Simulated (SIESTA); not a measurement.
## Relaxation of cell and atoms of BPd₆ (C2/c, 14 atoms in the cell) at several settings

```
BPd6
1.0
    2.47519    -4.27614     0.00000
    2.47519     4.27614     0.00000
   -1.63648     0.00000     9.30410
B Pd
2 12
Direct
  0.91761   0.08239   0.25000
  0.08239   0.91761   0.75000
  0.04051   0.21545   0.62214
  0.95949   0.78455   0.37786
  0.78455   0.95949   0.87786
  0.21545   0.04051   0.12214
  0.30061   0.46637   0.37743
  0.69939   0.53363   0.62257
  0.53363   0.69939   0.12257
  0.46637   0.30061   0.87743
  0.87500   0.38242   0.12249
  0.12500   0.61758   0.87751
  0.61758   0.12500   0.37751
  0.38242   0.87500   0.62249
```

Base: SIESTA 5.4.2 with LDA PW92, numerical atomic orbitals DZP, PseudoDojo LDA standard norm-conserving potentials (rewritten from UPF to PSML). Its settings: XC.functional = LDA; XC.authors = PW92; potentials = PseudoDojo LDA standard; PAO.BasisSize = DZP; PAO.EnergyShift = 0.01 Ry; MeshCutoff = 400 Ry; kgrid.MonkhorstPack = 7 7 3; OccupationFunction = FD; ElectronicTemperature = 0.1 eV; MaxSCFIterations = 150; SCF.Mixer.Method = Pulay; SCF.Mixer.Weight = 0.1; SCF.Mixer.History = 8; SCF.DM.Tolerance = 1.0E-04. Starting volume 14.07 Å³ per atom.

Each line gives the change from the base single point and the result:

- MeshCutoff: 400 Ry → 240 Ry; MD.TypeOfRun: default → FIRE; MD.Steps: default → 40; MD.MaxForceTol: default → 0.02 eV/Ang; MD.VariableCell: default → true; MD.MaxStressTol: default → 0.05 GPa: pressure 0.01 GPa; largest force (vector length) 0.008 eV/Å; final cell a = b = 4.8369 Å, c = 9.2510 Å, α = β = 94.91°, γ = 119.81°; final volume per atom 13.22 Å³; relaxation steps 41; free energy against the base single point -36.3 meV/atom.
- XC.functional: LDA → GGA; XC.authors: PW92 → PBEsol; pseudopotentials: PseudoDojo LDA standard → PseudoDojo PBEsol standard; MD.TypeOfRun: default → FIRE; MD.Steps: default → 40; MD.MaxForceTol: default → 0.02 eV/Ang; MD.VariableCell: default → true; MD.MaxStressTol: default → 0.05 GPa [DFT, GGA PBEsol, numerical atomic orbitals DZP, PseudoDojo PBEsol standard norm-conserving potentials (rewritten from UPF to PSML)]: pressure 0.04 GPa; largest force (vector length) 0.012 eV/Å; final cell a = b = 4.8815 Å, c = 9.3335 Å, α = β = 94.93°, γ = 119.85°; final volume per atom 13.57 Å³; relaxation steps 28.

The starting cell comes from a database of computed structures (which also holds hypothetical and non-ambient phases and stackings), without a prior relaxation at this level. Spin polarisation is off. Values carry the incompleteness of an atom-centred basis.
